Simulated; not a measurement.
Surface energy of the (110) surface of fluorite in its 1x1 cell (cut with top plane Ca + 2 F, bottom plane Ca + 2 F), outermost plane spacing 1.95 Å in the ideal cut, worked from total energies, which count from the potentials' own zero.

Calculation: PBE (plane waves to 420 eV, PAW).

Model: 21-atom slab, Ca7F14, 11.7 Å thick at the start, 7x5x1 mesh, Fermi-Dirac 0.025 eV, dipole correction, all atoms relaxed; held to the start's symmetry, so lower structures may exist; no spin, no spin-orbit, no U.

```tsv
quantity	value
slab, Ca7F14	-24077.0978 eV
bulk cell, CaF2, on the slab's in-plane mesh	-3439.8108 eV
area of one face	21.468 Å²
```

### Question
What surface energy follows, as the mean over the slab's two faces?

### Answer
the slab holds N = 7 bulk cells, so E(slab) − N·E(bulk) = 1.578 eV. Divided by 2A = 42.94 Å² this is 36.7 meV/Å², and with 1 eV/Å² = 16.02 J/m², γ = 0.59 J/m².
